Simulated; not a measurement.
The (210) surface of silicon in its 1x1 cell, relaxed from an ideal cut (the real face may reconstruct), outermost plane spacing 0.61 Å in the ideal cut, from a spin-polarised start

Method: PBE (plane waves to 420 eV, PAW).

Slab: 19 atoms, 11.0 Å thick at the start; k 5x4x1, smearing 0.025 eV, dipole-corrected; all atoms relaxed; no symmetry held; spin-polarised from one start with parallel moments (other orders not tried), no spin-orbit, no U. The slab shows no gap over 0.04 eV on its mesh. The starting moment vanished.

```
Item                                                                                       Result
-------------------------------------------------------------------  ----------------------------
surface energy (mean of both faces)                                                     1.49 J/m²
surface energy before relaxation                                                        2.01 J/m²
work function of the top face                                                             4.83 eV
ionisation potential (bulk valence edge below the top vacuum level)                       4.68 eV
energy released by relaxation                                                             2.20 eV
cost                                                                 very roughly 19 core-minutes
```
